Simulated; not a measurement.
How far PBE and r2SCAN part for AgBr, biaxial strain +2.36 %, plane normal [001], relaxed out of plane

Consider AgBr in the rock salt structure (space group Fm-3m, No. 225; a = 5.841 Å). Axes: x, y, z lie along the cube axes.

(Cell as relaxed with PBE.)

Levels (PAW): PBE (420 eV, without spin-orbit coupling); r2SCAN (500 eV, without spin-orbit coupling).

Each level relaxes its own structure.

```
base                      PBE    r2SCAN
-------------------  --------  --------
volume per atom      24.91 Å³  24.20 Å³
lattice parameter a   5.841 Å   5.785 Å
band gap              0.69 eV   1.29 eV
```

It is then changed as follows: biaxial strain +2.36 %, plane normal [001], relaxed out of plane (Cartesian); in-plane vectors clamped, the third vector and the atoms free.

```tsv
quantity	PBE	r2SCAN
volume per atom	25.43 Å³	24.77 Å³
band gap	0.58 eV	1.17 eV
```

PBE's volume per atom lies 0.66 Å³ above r2SCAN's (2.7 %); PBE's band gap lies 0.59 eV below r2SCAN's. Neither level is exact; r2SCAN is the comparison here, not a measurement.

Whether these cells are dynamically stable was not tested.
